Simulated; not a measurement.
Functionals compared on NH3 on the 1x1 (111) surface of fcc Cu, one in a 2x2 cell, started at the site 'top Cu', in the program (plane waves, PAW). The structure was relaxed with PBE; the other rows are single points on it, each with its references at the same level. Cutoff 420 eV (500 eV for r2SCAN).

Set-up: 20 atoms, 6.2 Å thick at the start under the adsorbate (thin: gaps and levels are the slab's own); mesh 6x6x1; 0.1 eV smearing; dipole correction on; 8 atoms held, the rest relaxed; start symmetry kept, larger cells not searched; no spin, no spin-orbit, no U, no dispersion correction. At the end it is bonded to Cu. In PBE it is, or lies within 0.03 eV of, the lowest of the starts that converged. These notes are the PBE run's. Adsorption energies are against NH3(g). A negative adsorption energy means that the adsorbate is more stable on the surface than in its reference.

```json
[
 {"functional": "PBE", "adsorption energy (eV)": "-0.26", "work function of the top face (eV)": "2.37", "change of the work function (eV)": "-2.40", "rough cost of the single point": "–"},
 {"functional": "RPBE", "adsorption energy (eV)": "[?]", "work function of the top face (eV)": "[?]", "change of the work function (eV)": "[?]", "rough cost of the single point": "very roughly 90 core-seconds"},
 {"functional": "r2SCAN", "adsorption energy (eV)": "-0.41", "work function of the top face (eV)": "2.21", "change of the work function (eV)": "-2.59", "rough cost of the single point": "roughly 3 core-minutes"}
]
```

Fill in the missing entries.


- RPBE, adsorption energy (eV): -0.02
- RPBE, work function of the top face (eV): 2.28
- RPBE, change of the work function (eV): -2.32

The program is a first-principles code.
